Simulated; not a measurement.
Base system: AlNi3 (space group P6_3/mmc, No. 194; a = 5.004 Å, c = 4.027 Å; weakly magnetic (sensitive to the mesh)). This hexagonal cell is not the known phase of AlNi3, which is cubic (L1_2).

The values are results of PBEsol (PAW, no SOC), not measurements.

For the base:

```
Item                      Value
-------------------  ----------
Lattice parameter a  9.457 bohr
c/a ratio                 0.805
```

The change: every Ni is replaced by Pt; the structure is relaxed again.

Q: Predict the new lattice parameter a.

A: The lattice parameter a rises by 0.9646 bohr, from 9.457 bohr to 10.421 bohr.

Q: How does this affect the c/a ratio?

A: The c/a ratio is nearly the same (0.805 against 0.806).

The magnetic state is the one reached from the starting moments; the real material's order can differ, and small cells can't hold many antiferromagnetic ones. Whether these cells are dynamically stable was not tested. As relaxed here, AlPt3 is a hypothetical phase, not in the database extracts checked. In the base, the moments fell from the starting 2 μB to about 0.17 μB per Ni. Spin-polarised in the final run: base; the other runs are not.
